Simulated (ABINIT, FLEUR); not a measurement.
A FLEUR input for a self-consistent single point of Li (P6_3/mmc, 4 atoms in the cell) (DFT, PBE, all-electron FLAPW (FLEUR), scalar-relativistic valence):

Input of the input generator:

```
Li crystal
&input film=f /
1.0000000000 -0.0000000921 0.0000000000
-0.4999999203 0.8660254498 0.0000000000
0.0000000000 0.0000000000 3.3668080607
5.8316478552
1.0 1.0 1.0

4
3 0.0000000000 0.0000000000 -0.0000000000
3 0.0000000000 0.0000000000 0.5000000000
3 0.3333333333 0.6666666667 0.2500000000
3 0.6666666667 0.3333333333 0.7500000000

&comp jspins=1 /
&kpt div1=16 div2=16 div3=5 gamma=t /
&end /
```

```xml
<?xml version="1.0" encoding="UTF-8" standalone="no"?>
<fleurInput fleurInputVersion="0.39">
   <comment>
      Li crystal                                                                                          
   </comment>
   <calculationSetup>
      <cutoffs Kmax="3.8" Gmax="11.4" GmaxXC="11.4" numbands="0"/>
      <scfLoop itmax="60" minDistance="0.00001" maxIterBroyd="25" imix="Anderson" alpha="0.05" precondParam="0.0" spinf="2.0"/>
      <coreElectrons ctail="T" frcor="F" kcrel="0" coretail_lmax="0"/>
      <xcFunctional name="pbe" relativisticCorrections="F"/>
      <magnetism jspins="1"/>
      <soc l_soc="F" theta="0.0" phi="0.0" spav="F"/>
      <expertModes spex="0" secvar="F"/>
      <geometryOptimization l_f="T" forcealpha="1.0" forcemix="BFGS" epsdisp="0.00001" epsforce="0.00001"/>
      <ldaU l_linMix="F" mixParam="0.05" spinf="1.0"/>
   </calculationSetup>
   <cell>
      <bzIntegration valenceElectrons="4.0" mode="hist" fermiSmearingEnergy="0.00367493">
         <kPointListSelection listName="default-1"/>
         <!-- k-points included here -->
         <xi:include xmlns:xi="http://www.w3.org/2001/XInclude" href="kpts.xml"> </xi:include>
      </bzIntegration>
      <!-- symmetry operations included here -->
      <xi:include xmlns:xi="http://www.w3.org/2001/XInclude" href="sym.xml"> </xi:include>
      <bulkLattice scale="1.0">
         <bravaisMatrix>
            <row-1>    5.8316478552000000    -0.0000005370947675     0.0000000000000000</row-1>
            <row-2>   -2.9158234628176660     5.0503554568747848     0.0000000000000000</row-2>
            <row-3>    0.0000000000000000     0.0000000000000000    19.6340390060512249</row-3>
         </bravaisMatrix>
      </bulkLattice>
   </cell>
   <atomSpecies>
      <species name="Lithium (Li)" element="Li" atomicNumber="3">
         <mtSphere radius="2.68" gridPoints="925" logIncrement="0.011"/>
         <atomicCutoffs lmax="10" lnonsphr="8"/>
         <electronConfig flipSpins="F">
            <coreConfig>(1s1/2)</coreConfig>
            <valenceConfig>(2s1/2)</valenceConfig>
            <stateOccupation state="(2s1/2)" spinUp="0.5" spinDown="0.5"/>
         </electronConfig>
         <energyParameters s="2" p="2" d="3" f="4"/>
      </species>
   </atomSpecies>
   <atomGroups>
      <atomGroup species="Lithium (Li)">
         <relPos label="                   1">.0000000000 .0000000000 .0000000000</relPos>
         <relPos label="                   2">.0000000000 .0000000000 1.000/2.000</relPos>
         <force calculate="T" relaxXYZ="TTT"/>
      </atomGroup>
      <atomGroup species="Lithium (Li)">
         <relPos label="                   3">1.000/3.000 -1.000/3.000 1.000/4.000</relPos>
         <relPos label="                   4">-1.000/3.000 1.000/3.000 -1.000/4.000</relPos>
         <force calculate="T" relaxXYZ="TTT"/>
      </atomGroup>
   </atomGroups>
   <output dos="F" band="F" slice="F">
      <checks vchk="F" cdinf="F"/>
      <bandDOS minEnergy="-.5*Htr" maxEnergy="0.5*Htr" sigma="0.015" storeEVData="T"/>
      <vacuumDOS vacdos="F" integ="F" star="F" nstars="0" locx1="0.0" locy1="0.0" locx2="0.0" locy2="0.0" nstm="0" tworkf="0.0"/>
      <unfoldingBand unfoldBand="F" supercellX="1" supercellY="1" supercellZ="1"/>
      <plotting iplot="0" polar="F">
         <plot TwoD="T" vec1="  1.0  0.0  0.0" vec2="  0.0  1.0  0.0" vec3="  0.0  0.0  1.0" zero="  0.0  0.0  0.0" file="plot"/>
      </plotting>
      <chargeDensitySlicing numkpt="0" minEigenval="0.0" maxEigenval="0.0" nnne="0" pallst="F"/>
      <specialOutput eonly="F"/>
      <magneticCircularDichroism mcd="F" energyLo="-10.0" energyUp="0.0"/>
   </output>
  <!-- We include the file relax.xml here to enable relaxations (see documentation) -->
  <xi:include xmlns:xi="http://www.w3.org/2001/XInclude" href="relax.xml"> <xi:fallback/> </xi:include>
</fleurInput>
```

Question: Translate this input to ABINIT.

Answer: This is the input that was run; spellings and numerical settings could be chosen otherwise.

```
# Li, PseudoDojo nc-sr-05 PBE standard
pp_dirpath "./"
pseudos "Li.upf"
acell 3.0859751470 3.0859751470 10.3898860000 Angstrom
rprim
         1.0000000000   -0.0000000921    0.0000000000
        -0.4999999203    0.8660254498    0.0000000000
         0.0000000000    0.0000000000    1.0000000000
natom 4
ntypat 1
znucl 3
typat 1 1 1 1
xred
         0.0000000000    0.0000000000    0.0000000000
         0.0000000000    0.0000000000    0.5000000000
         0.3333333333    0.6666666667    0.2500000000
         0.6666666667    0.3333333333    0.7500000000
ecut 74 Ry
ixc 11
occopt 3
tsmear 0.00367493
nband 11
kptopt 1
ngkpt 16 16 5
nshiftk 1
shiftk 0 0 0
nstep 50
tolvrs 1.0e-11
prtwf 0
prtden 0
```

Basis settings and potentials, where a program has them, do not carry over. This input uses DFT, PBE, plane waves, norm-conserving pseudopotentials (PseudoDojo nc-sr-05 PBE standard).

The starting cell comes from a database of computed structures (which also holds hypothetical and non-ambient phases and stackings), without a prior relaxation at this level. Its lattice was rescaled by a random factor within 2.5 % of one.
